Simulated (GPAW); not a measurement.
Short convergence ladders for Sc (P-3m1, 2 atoms in the cell)

```xyz
2
Lattice="1.6600 -2.8751 0.0000 1.6600 2.8751 0.0000 0.0000 0.0000 5.2858" Properties=species:S:1:pos:R:3 pbc="T T T"
Sc     1.6600     0.9584     1.3715
Sc     1.6600    -0.9584     3.9644
```

Base method: PBE, GPAW PAW datasets PBE (gpaw-data 1.0.1) (plane waves; GPAW).

Base settings: mode = pw; ecut = 850 eV; xc = PBE; kpts = 5 5 3; mesh shift (steps) = 0 0 0; occupations.name = fermi-dirac; occupations.width = 0.1 eV; nbands = -10; convergence.forces = 0.001 eV/Å; symmetry.symmorphic = false.

The count of work is k-points × plane waves × bands × iterations; it is no time. Core times come from one kind of shared machine, to one figure; runs under 30 s give none.

**Shifted k-point meshes**

In this ladder: kpts_shift = 0.5 0.5 0.5.

Only quantities that move along the ladder and can be compared are tabulated.

```tsv
kpts	free energy less the last step's (meV/atom)	pressure (GPa)	largest difference of a force vector from the last step's (eV/Å)	count of work / last	core time / last (rough)
2 2 1	266.39	4.86	0.234	0.019	–
3 3 2	-12.13	-0.77	0.010	0.067	–
5 5 3	-5.84	-1.15	0.003	0.21	0.2
7 7 4	1.71	-0.99	0.001	0.56	0.6
8 8 5	0.00	-1.06	0.000	1.0	1
```

Coarsest kpts that holds the pressure within 1 GPa of the last step, with all finer ones: 3 3 2, at 0.067 of the last step's count of work; the step before is off by 5.9 GPa.

Coarsest kpts that holds the forces within 0.02 eV/Å of the last step, with all finer ones: 3 3 2, at 0.067 of the last step's count of work; the step before is off by 0.23 eV/Å.

Coarsest kpts that holds the free energy within 5 meV/atom of the last step, with all finer ones: 7 7 4; the step before is off by 5.8 meV/atom.

**The k-point mesh at a smearing width of 0.3 eV**

In this ladder: occupations.width = 0.3 eV.

Only quantities that move along the ladder and can be compared are tabulated.

| kpts | free energy less the last step's (meV/atom) | count of work / last | core time / last (rough) |
|---|---|---|---|
| 4 4 2 | 1.78 | 0.14 | – |
| 6 6 3 | 0.15 | 0.24 | 0.2 |
| 9 9 5 | -0.01 | 0.61 | 0.5 |
| 10 10 6 | 0.00 | 1.0 | 1 |

Coarsest kpts that holds the free energy within 1 meV/atom of the last step, with all finer ones: 6 6 3, at 0.24 of the last step's count of work and about 0.2 of the last step's time; the step before is off by 1.8 meV/atom.

On the base run: the starting cell has typed, rounded lattice constants, without a prior relaxation at this level. Its lattice was rescaled by up to half a per cent. One atom was moved a little off its site on purpose. Without a gap this mesh is coarse (it stands for a supercell whose shortest vector is 16 Å).
